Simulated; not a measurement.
Starting geometry of a relaxation of a model of amorphous In₉Ga₉Zn₉O₄₁Ta₂, as a machine-learned potential (CHGNet) left it. It is a model cell: composition and starting density were chosen by hand, and all elements were melted together.

```
Ga9In9Ta2Zn9O41
1.0
    9.60890     0.00000     0.00000
    0.00000     9.60890     0.00000
    0.00000     0.00000     9.60890
In Ga Zn O Ta
9 9 9 41 2
Direct
  0.26048   0.40020   0.60928
  0.49602   0.90341   0.29977
  0.25521   0.42367   0.00252
  0.98296   0.69739   0.53515
  0.77090   0.62738   0.23999
  0.44679   0.09750   0.64850
  0.37127   0.74343   0.70435
  0.88186   0.30408   0.98647
  0.17551   0.99026   0.48734
  0.73626   0.73367   0.83439
  0.12470   0.12658   0.14904
  0.28901   0.66205   0.39417
  0.50957   0.66334   0.03606
  0.75767   0.07423   0.80958
  0.63277   0.64964   0.52545
  0.80880   0.95890   0.11577
  0.86679   0.37186   0.62166
  0.32291   0.95228   0.93990
  0.03885   0.90054   0.78531
  0.62395   0.34619   0.49873
  0.06247   0.56944   0.82565
  0.79225   0.98270   0.48398
  0.45729   0.42640   0.27816
  0.76325   0.23042   0.26996
  0.05079   0.45067   0.25402
  0.60008   0.42336   0.79817
  0.12556   0.18015   0.80702
  0.29717   0.77052   0.23512
  0.71555   0.00948   0.28771
  0.97805   0.92894   0.55636
  0.06629   0.63640   0.32616
  0.20663   0.18982   0.62071
  0.10837   0.60316   0.04553
  0.06809   0.36921   0.88834
  0.20032   0.75209   0.54321
  0.59923   0.74700   0.69661
  0.47933   0.05920   0.86084
  0.25869   0.93785   0.73934
  0.02649   0.47825   0.60490
  0.78365   0.29751   0.78648
  0.30693   0.47259   0.41129
  0.69513   0.16142   0.99371
  0.95205   0.07987   0.82516
  0.92487   0.13091   0.12644
  0.85409   0.41983   0.17937
  0.90576   0.79536   0.16086
  0.26976   0.54669   0.77383
  0.47772   0.31934   0.63274
  0.13477   0.88098   0.98848
  0.17146   0.31125   0.18785
  0.67114   0.04425   0.64074
  0.66373   0.58226   0.93682
  0.42196   0.01254   0.12014
  0.40514   0.77352   0.92209
  0.39932   0.53321   0.12021
  0.78769   0.73889   0.44205
  0.45186   0.33842   0.92642
  0.60864   0.75858   0.17192
  0.71464   0.50187   0.63276
  0.23725   0.14241   0.98252
  0.81178   0.26129   0.46994
  0.46385   0.73679   0.46527
  0.62436   0.51047   0.36926
  0.38774   0.02983   0.44856
  0.12213   0.97547   0.26697
  0.93008   0.71633   0.77022
  0.55528   0.26023   0.21192
  0.75131   0.90479   0.93086
  0.11203   0.77289   0.15142
  0.50206   0.17783   0.03249
```

These are PBE, scalar-relativistic without spin-orbit coupling (plane waves to 420 eV, PAW) values and carry that method's errors. Sampling: the zone centre alone; Fermi-Dirac width 0.02 eV; no spin polarisation. The cell may change its shape at fixed volume.

Bonds are counted up to In-In 3.12 Å, In-Ga 2.90 Å, In-Zn 2.90 Å, In-O 2.70 Å, In-Ta 3.12 Å, Ga-Ga 2.68 Å, Ga-Zn 2.68 Å, Ga-O 2.22 Å, Ga-Ta 2.90 Å, Zn-Zn 2.68 Å, Zn-O 2.42 Å, Zn-Ta 2.90 Å, O-O 1.58 Å, O-Ta 2.60 Å, Ta-Ta 3.12 Å. Two cations that share two anions don't count as bonded, nor two that share one unless they lie closer than In-In 3.04 Å, In-Ga 2.82 Å, In-Zn 2.82 Å, In-Ta 3.04 Å, Ga-Ga 2.61 Å, Ga-Zn 2.61 Å, Ga-Ta 2.82 Å, Zn-Zn 2.61 Å, Zn-Ta 2.82 Å, Ta-Ta 3.04 Å.

Q: What does the relaxation do?

A: The energy falls by 8 meV/atom in 14 steps, and the largest force component goes from 0.32 to 0.023 eV/Å. The run converged. Stress components of up to 0.7 GPa stay. Mean coordination at one set of cut-offs (metal atoms count anions alone where O, N, F or Cl are present): In 5.67 to 5.78, Ga 4.44 to 4.33, Zn 4.33 to 4.33, O 3.44 to 3.46, Ta 5.50 to 6.00.

Q: Which 6 atoms move most, and how (Å, apart from the cell's own change and a common shift)?

A: 
```json
[
 {"atom": "O31", "dx": "-0.41", "dy": "-0.07", "dz": "-0.11"},
 {"atom": "Zn22", "dx": "0.05", "dy": "-0.17", "dz": "-0.02"},
 {"atom": "Zn20", "dx": "0.02", "dy": "0.15", "dz": "-0.09"},
 {"atom": "In6", "dx": "0.12", "dy": "0.10", "dz": "-0.03"},
 {"atom": "O28", "dx": "-0.13", "dy": "-0.01", "dz": "0.10"},
 {"atom": "O61", "dx": "0.00", "dy": "0.15", "dz": "-0.06"}
]
```
